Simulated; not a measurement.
The reference is CdSe in the zinc blende structure (space group F-43m, No. 216; a = 6.1964 Å). Axes: x, y, z lie along the cube axes.

The values are results of PBE, PAW, 420 eV (spin-orbit coupling left out), not measurements.

For the base:

* **Electron mass**: 0.052 mₑ (at Γ)
* **Valence-band top at Γ**: 0.00, 0.00, 0.00 eV

Modification: biaxial strain +2.00 %, plane normal [001], relaxed out of plane (Cartesian); in-plane vectors clamped, the third vector and the atoms free.

Q: Estimate the effect on the hole mass, out-of-plane strain, in-plane stress, electron mass and valence-band top at Γ.

A: The hole mass amounts to 0.044 mₑ out of plane, 0.72 mₑ in plane (at Γ); the out-of-plane strain amounts to -2.83 %; the mean in-plane stress (compression positive) is -0.8 GPa; the electron mass goes from 0.052 mₑ (at Γ) to 0.043 mₑ out of plane, 0.053 mₑ in plane (at Γ); the valence-band top at Γ (three highest levels, from the VBM) changes from 0.00, 0.00, 0.00 eV to 0.00, -0.13, -0.13 eV.

The levels and masses belong to the bands next to the band gap. Effective masses come from finite differences of ±0.01 Å⁻¹. Whether these cells are dynamically stable was not tested.
